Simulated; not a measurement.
Functionals compared on H on the unreconstructed (110) surface of CoAl (top plane Al + Co), one in a 2x2 cell, started at the site 'bridge Co-Co (span 2.9 Å)', in the program (plane waves, PAW). The structure was relaxed with PBE; the other rows are single points on it, each with its references at the same level. Adsorption energies are per H atom, against the clean slab and half an H2 molecule (negative: bound). Cutoff 420 eV (500 eV for r2SCAN).

Set-up: 33 atoms, 6.2 Å thick at the start under the adsorbate (thin: gaps and levels are the slab's own); mesh 5x4x1; 0.1 eV smearing; dipole correction on; 16 atoms held, the rest relaxed; start symmetry kept, larger cells not searched; no spin, no spin-orbit, no U, no dispersion correction.

```tsv
functional	adsorption energy (eV)	work function of the top face (eV)	change of the work function (eV)	rough cost of the single point
PBE	-0.73	4.84	-0.01	–
RPBE	-0.57	4.73	0.00	very roughly 3.0 core-minutes
r2SCAN	…	…	…	roughly 7 core-minutes
```

### Question
Some entries are withheld; supply them.

### Answer

- r2SCAN, adsorption energy (eV): -0.77
- r2SCAN, work function of the top face (eV): 4.91
- r2SCAN, change of the work function (eV): 0.01

The program is a code for electronic structure.
